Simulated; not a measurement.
A computed series for MoSi2: point defects

The parent structure is a 9-atom supercell of MoSi$_{2}$ (space group I4/mmm, No. 139) at its relaxed geometry.

```yaml
crystal:
  lattice:
    - [-1.60850, 1.60850, 3.93661]
    - [1.60850, -1.60850, 3.93661]
    - [6.43402, 3.21701, 0.00000]
  atoms:
    - { symbol: Mo, position: [0.00000, 0.00000, 0.00000] }
    - { symbol: Mo, position: [0.66667, 0.33333, 0.33333] }
    - { symbol: Mo, position: [0.33333, 0.66667, 0.66667] }
    - { symbol: Si, position: [0.33511, 0.33511, 0.00000] }
    - { symbol: Si, position: [0.00178, 0.66844, 0.33333] }
    - { symbol: Si, position: [0.66844, 0.00178, 0.66667] }
    - { symbol: Si, position: [0.66489, 0.66489, 0.00000] }
    - { symbol: Si, position: [0.33156, 0.99822, 0.33333] }
    - { symbol: Si, position: [0.99822, 0.33156, 0.66667] }
```

One neutral defect a cell, atoms relaxed at fixed cell. The C atom started on the Mo site but left it in the relaxation, and ended bonded to four Si atoms at 1.89 to 1.97 Å, with the Mo site left empty.

Method: PBE (PAW, spin-orbit coupling left out), earlier PAW set.

```tsv
change	largest displacement of a host atom from its site in the perfect cell	pressure
perfect supercell	–	0.0 GPa
Mo interstitial (started 1.61 Å from the nearest host atom), symmetric start	0.79 Å	57.9 GPa
Si on a Mo site (antisite)	0.68 Å	[?]
Mo vacancy	0.45 Å	-1.5 GPa
C on a Mo site	[?]	[?]
```

Question: What belongs in the blanks?

Answer: 
- Si on a Mo site (antisite), pressure: 4.1 GPa
- C on a Mo site, largest displacement of a host atom from its site in the perfect cell: 0.28 Å
- C on a Mo site, pressure: 4.0 GPa

The cell is small, so the values are those of an ordered compound at a high defect concentration; dilute-limit values will differ. Defects with a symmetric start kept the site's symmetry and may sit on a saddle; the others started slightly shaken. The final runs are not spin-polarised.
